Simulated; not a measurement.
SiC under a change: biaxial strain −3.00 %, plane normal [001], relaxed out of plane

Start from SiC in the zinc blende structure (space group F-43m, No. 216; a = 4.3569 Å). Axes: x, y, z lie along the cube axes.

Perturbation: compressive biaxial strain of 3.00 % in the plane normal to [001], as in epitaxy on a mismatched substrate; the out-of-plane cell vector and the atoms relax.

Method: PBEsol/PAW, scalar-relativistic without spin-orbit coupling. Settings: 13×13×13 k-points, 0.05 eV Fermi–Dirac smearing.

The volume per atom decreases by 0.413 Å³ (10.34 Å³ → 9.92 Å³) and the space group goes from F-43m (No. 216) to I-4m2 (No. 119). The shortest interatomic distance shrinks by 0.0244 Å, from 1.887 Å to 1.862 Å and the energy grows by 27 meV/atom. The band gap decreases by 0.31 eV, from 1.24 eV to 0.93 eV and the gap character amounts to indirect, Γ → X. The smallest direct gap is nearly the same (4.45 eV against 4.44 eV) and the valley order (the lowest conduction-band minima on the path, energy above the VBM, named in the base's zone) changes from X along ⟨100⟩ 1.24 eV to X along [010] 0.93 eV; X along [001] 1.41 eV. The out-of-plane strain comes out as +2.04 % and the ratio −ε⊥/ε∥ is 0.68.

Cost of the whole job for the changed cell (relaxation, final SCF and bands): about 27 core-seconds (a rough figure).

No phonon test of stability was made. k-point labels follow each cell's own Brillouin zone.
